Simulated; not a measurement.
Consider a periodic stack without vacuum, TiB2 (0 0 1) on alpha cristobalite (0 0 1) (film strained to the substrate, started from cuts of the bulks and a machine-learned relaxation; slabs Si24O42 and Ti30B60, which can lie off the formulas): substrate slab Si24O42, film Ti30B60, surface cells [[0, -1], [3, -1]] and [[1, -1], [6, 4]], film strained by -3.2 and +0.6 %, outermost planes Si/Si and B/Ti as cut, which need not be the usual terminations and can put a slab off its formula. Its start:

```
CELL_PARAMETERS angstrom
      5.08305     0.00000     0.00081
      5.08305    15.24915    -0.00755
     -0.84324     4.64589    24.74983
ATOMIC_POSITIONS crystal
  Si 0.62535 0.20739 0.18815
  Si 0.28257 0.54186 0.18868
  Si 0.95070 0.87553 0.18780
  Si 0.24875 0.05974 0.03619
  Si 0.97076 0.39298 0.03764
  Si 0.55632 0.72382 0.03590
  Si 0.12091 0.20041 0.11512
  Si 0.77959 0.53380 0.11631
  Si 0.44732 0.86724 0.11504
  Si 0.73090 0.01950 0.26036
  Si 0.40432 0.35194 0.25985
  Si 0.06851 0.68727 0.26093
  O  0.65643 0.12586 0.23788
  O  0.30640 0.45870 0.23688
  O  0.98362 0.79333 0.23710
  O  0.41739 0.20480 0.13855
  O  0.06155 0.54937 0.13856
  O  0.73606 0.87775 0.13796
  O  0.16064 0.11086 0.09023
  O  0.86187 0.44272 0.09199
  O  0.51564 0.77641 0.09052
  O  0.92521 0.20068 0.16513
  O  0.58758 0.52785 0.16644
  O  0.25342 0.86458 0.16515
  O  0.83855 0.96812 0.21061
  O  0.51114 0.30078 0.21004
  O  0.18332 0.63367 0.21249
  O  0.98461 0.28614 0.06621
  O  0.60517 0.61697 0.06852
  O  0.28587 0.95241 0.06743
  Si 0.76499 0.11138 0.47855
  Si 0.43781 0.45037 0.47485
  Si 0.08461 0.78359 0.47771
  Si 0.29216 0.96847 0.33195
  Si 0.96951 0.30131 0.33188
  Si 0.63093 0.63774 0.33196
  Si 0.25119 0.11221 0.40491
  Si 0.92699 0.44935 0.40193
  Si 0.57874 0.78192 0.40439
  Si 0.01965 0.92310 0.55914
  Si 0.46206 0.26249 0.54597
  Si 0.14132 0.59068 0.54684
  O  0.83075 0.02027 0.52173
  O  0.47926 0.35833 0.51591
  O  0.09199 0.69224 0.51648
  O  0.54794 0.11661 0.42779
  O  0.21501 0.46214 0.42335
  O  0.85358 0.80171 0.42650
  O  0.30835 0.02017 0.38148
  O  0.99414 0.35606 0.37959
  O  0.66183 0.68837 0.38148
  O  0.05240 0.11573 0.45384
  O  0.73295 0.44856 0.45147
  O  0.38130 0.77620 0.45310
  O  0.96845 0.98948 0.31067
  O  0.64475 0.32467 0.30982
  O  0.30442 0.65935 0.31179
  O  0.00818 0.86203 0.51237
  O  0.63735 0.19632 0.50739
  O  0.34130 0.53290 0.50696
  O  0.45447 0.99930 0.28149
  O  0.13516 0.32764 0.28112
  O  0.78938 0.66769 0.28077
  O  0.10506 0.19531 0.35537
  O  0.77094 0.53069 0.35229
  O  0.42480 0.86164 0.35355
  Ti 0.12325 0.89891 0.68862
  Ti 0.52296 0.99862 0.68860
  Ti 0.92522 0.10034 0.68997
  Ti 0.32982 0.20018 0.69062
  Ti 0.72636 0.29910 0.69027
  Ti 0.12846 0.40042 0.69011
  Ti 0.52457 0.50055 0.69035
  Ti 0.92963 0.59963 0.69004
  Ti 0.32467 0.70068 0.68852
  Ti 0.71867 0.80249 0.68752
  B  0.82499 0.01907 0.62869
  B  0.22422 0.11976 0.62625
  B  0.63003 0.21897 0.62334
  B  0.02833 0.31896 0.62704
  B  0.43433 0.41747 0.62770
  B  0.82734 0.52004 0.62614
  B  0.22838 0.61992 0.62356
  B  0.62283 0.72037 0.62466
  B  0.02283 0.81754 0.62541
  B  0.41594 0.92188 0.62020
  B  0.16027 0.01988 0.62503
  B  0.56281 0.11891 0.62718
  B  0.96852 0.21970 0.62721
  B  0.36581 0.31941 0.62493
  B  0.76898 0.41949 0.62727
  B  0.16941 0.51780 0.62336
  B  0.56916 0.61889 0.62655
  B  0.96259 0.71766 0.62771
  B  0.35835 0.82156 0.62159
  B  0.75822 0.92169 0.62030
  Ti 0.18787 0.85960 0.82295
  Ti 0.58808 0.95957 0.82288
  Ti 0.98893 0.05950 0.82346
  Ti 0.38938 0.15969 0.82394
  Ti 0.78976 0.25998 0.82413
  Ti 0.18909 0.35984 0.82426
  Ti 0.58919 0.45996 0.82419
  Ti 0.98792 0.56046 0.82379
  Ti 0.38861 0.65992 0.82333
  Ti 0.78860 0.75947 0.82330
  B  0.88810 0.97913 0.75765
  B  0.28983 0.07912 0.75793
  B  0.69145 0.17904 0.75902
  B  0.09043 0.27978 0.75862
  B  0.49084 0.37960 0.75901
  B  0.88972 0.47966 0.75861
  B  0.29020 0.58002 0.75861
  B  0.68906 0.68015 0.75745
  B  0.08735 0.77958 0.75758
  B  0.48742 0.87919 0.75763
  B  0.22486 0.97927 0.75765
  B  0.62651 0.07901 0.75819
  B  0.02889 0.17941 0.75869
  B  0.42824 0.27955 0.75903
  B  0.82746 0.37970 0.75851
  B  0.22742 0.47962 0.75906
  B  0.62731 0.57995 0.75823
  B  0.02563 0.68007 0.75777
  B  0.42565 0.77933 0.75757
  B  0.82515 0.87930 0.75751
  Ti 0.24522 0.82066 0.95281
  Ti 0.64526 0.92047 0.95448
  Ti 0.04591 0.02002 0.95383
  Ti 0.44674 0.12079 0.95391
  Ti 0.85246 0.21758 0.95574
  Ti 0.24779 0.32105 0.95582
  Ti 0.64733 0.42078 0.95341
  Ti 0.05057 0.51783 0.95591
  Ti 0.44745 0.62130 0.95573
  Ti 0.84493 0.72064 0.95393
  B  0.94813 0.93980 0.88952
  B  0.35035 0.03944 0.89019
  B  0.75301 0.13948 0.89039
  B  0.15187 0.23968 0.89121
  B  0.55153 0.33903 0.89112
  B  0.94978 0.43981 0.89036
  B  0.34997 0.54012 0.89081
  B  0.75183 0.63904 0.89125
  B  0.15187 0.73952 0.88987
  B  0.54944 0.83980 0.88985
  B  0.28554 0.93977 0.88989
  B  0.68492 0.03968 0.89015
  B  0.08829 0.13963 0.89023
  B  0.48824 0.23963 0.89103
  B  0.88821 0.33895 0.89136
  B  0.28460 0.43979 0.89045
  B  0.68701 0.54004 0.89109
  B  0.08750 0.63925 0.89101
  B  0.48748 0.73948 0.88966
  B  0.88448 0.83960 0.88978
```

The start was prepared with a machine-learned potential, and the result is one local minimum, with the in-plane cell held and forces under 0.04 eV/Å; the film can end far from its bulk form.

These are PBE (plane waves to 420 eV, PAW) values and carry that method's errors. No spin–orbit coupling; the runs are not spin-polarised; PBE gaps are too small against experiment. Its k-point mesh 6×2×1, Fermi–Dirac width 0.05 eV.

### Question
Predict the relaxed interface.

### Answer
The interface area is 77.5 Å², the period is 24.23 Å and the heights between the nearest atoms of the two slabs at the two interfaces is 1.39 and 1.87 Å. The Si–Ti contacts across the interfaces within 1.22 times the sum of covalent radii is 10, mean 2.79 Å and the B–Si contacts across the interfaces within 1.22 times the sum of covalent radii is 10, mean 2.16 Å. The O–Ti contacts across the interfaces within 1.22 times the sum of covalent radii comes out as 5, mean 2.43 Å.
